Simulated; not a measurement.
Several settings converged on a (001) slab of CdI2 (cut from a parent of space group no. 164; 6 atoms in the cell)

```
CELL_PARAMETERS angstrom
      4.26120     0.00000     0.00000
     -2.13060     3.69031     0.00000
      0.00000     0.00000    24.32773
ATOMIC_POSITIONS crystal
  Cd 0.00000 0.00000 0.35830
  I  0.33333 0.66667 0.42887
  I  0.66667 0.33333 0.28774
  Cd 0.00000 0.00000 0.64170
  I  0.33333 0.66667 0.71226
  I  0.66667 0.33333 0.57113
```

Base method: PBE (plane waves, PAW).

Base settings: basis.ecutwfc = 420 eV; kpoints.mp_grid.grid = 6 6 1; hamiltonian.xc = pbe; hamiltonian.pseudopotentials = {kind: paw} (the program's default PAW files); scf.occupations.method = fermi_dirac; scf.occupations.width = 0.01 eV.

The count of work is k-points × plane waves × bands × iterations; it is no time. 

**The vacuum**

The mesh stays at the base's, so the ladder's end is converged at best in this setting alone.

Only quantities that move along the ladder and can be compared are tabulated.

```tsv
vacuum between outermost atoms (Å)	free energy less the last step's (meV/atom)	largest difference of a force vector from the last step's (eV/Å)	gap on the mesh (eV)	count of work / last
3.0	20.12	0.326	2.333	0.33
4.0	-1.08	0.015	2.396	0.35
5.0	-1.09	0.005	2.412	0.38
6.0	-0.36	0.003	2.416	0.41
7.0	-0.08	0.001	2.418	0.43
8.0	-0.01	0.000	2.419	0.51
10.0	0.00	0.000	2.419	0.57
12.0	0.00	0.000	2.419	0.62
14.0	0.00	0.000	2.419	0.60
17.0	0.00	0.000	2.419	0.76
20.0	0.00	0.000	2.419	0.66
25.0	0.00	0.000	2.419	0.77
30.0	0.00	0.000	2.419	1.0
```

Smallest vacuum between outermost atoms (Å) that holds the forces within 0.02 eV/Å of the last step, with all finer ones: 4.0, at 0.35 of the last step's count of work; the step before is off by 0.33 eV/Å.

Smallest vacuum between outermost atoms (Å) that holds the gap on the mesh within 0.05 eV of the last step, with all finer ones: 4.0, at 0.35 of the last step's count of work; the step before is off by 0.086 eV.

Smallest vacuum between outermost atoms (Å) that holds the free energy within 1 meV/atom of the last step, with all finer ones: 6.0, at 0.41 of the last step's count of work; the step before is off by 1.1 meV/atom.

**The plane-wave cutoff**

The mesh stays at the base's, so the ladder's end is converged at best in this setting alone.

Only quantities that move along the ladder and can be compared are tabulated.

| basis.ecutwfc | free energy less the last step's (meV/atom) | largest difference of a force vector from the last step's (eV/Å) | gap on the mesh (eV) | count of work / last |
|---|---|---|---|---|
| 210 eV | 6855.40 | 0.268 | 2.393 | 0.14 |
| 250 eV | 1171.62 | 0.051 | 2.428 | 0.17 |
| 295 eV | 118.76 | 0.002 | 2.423 | 0.18 |
| 355 eV | 3.68 | 0.000 | 2.419 | 0.28 |
| 420 eV | 1.50 | 0.000 | 2.419 | 0.35 |
| 505 eV | 0.25 | 0.000 | 2.419 | 0.47 |
| 630 eV | 0.07 | 0.000 | 2.419 | 0.65 |
| 840 eV | 0.00 | 0.000 | 2.419 | 1.0 |

Coarsest basis.ecutwfc that holds the forces within 0.02 eV/Å of the last step, with all finer ones: 295 eV, at 0.18 of the last step's count of work; the step before is off by 0.051 eV/Å.

Coarsest basis.ecutwfc that holds the gap on the mesh within 0.02 eV of the last step, with all finer ones: 250 eV, at 0.17 of the last step's count of work; the step before is off by 0.026 eV.

Coarsest basis.ecutwfc that holds the free energy within 1 meV/atom of the last step, with all finer ones: 505 eV; the step before is off by 1.5 meV/atom.

**The depth of the relaxed slab**

On the (001) slab of CdI2 (cut from a parent of space group no. 164; 3 atoms in the cell), and deeper slabs.

In this ladder: relax = atoms; relax.f_tol = 0.02 eV/Å.

The mesh stays at the base's, so the ladder's end is converged at best in this setting alone.

Only quantities that move along the ladder and can be compared are tabulated.

```csv
atoms,gap on the mesh (eV),relaxation steps
3,2.425,4
9,2.374,7
12,2.362,8
```

Smallest size that holds the gap on the mesh within 0.05 eV of the last step, with all finer ones: 9; the step before is off by 0.062 eV.

On the base run: the starting cell has typed, rounded lattice constants, without a prior relaxation at this level. The slab is cut from that crystal, and its faces are unrelaxed. Its lattice was rescaled by up to half a per cent. Spin-orbit coupling is off. No dispersion correction is used, and PBE alone underbinds van der Waals layers like these, so the energies at small vacuum miss most of the attraction between slabs, and the layer spacing in the relaxed slabs can come out too wide, which also touches their gaps. Spin polarisation is off, which suits these closed-shell layers: the cut runs between them and breaks no Cd–I bonds.

Left out of this page: 1 run of the series outside the window shown, repeating another row's setting, or not comparable.

Keys are those of the program.
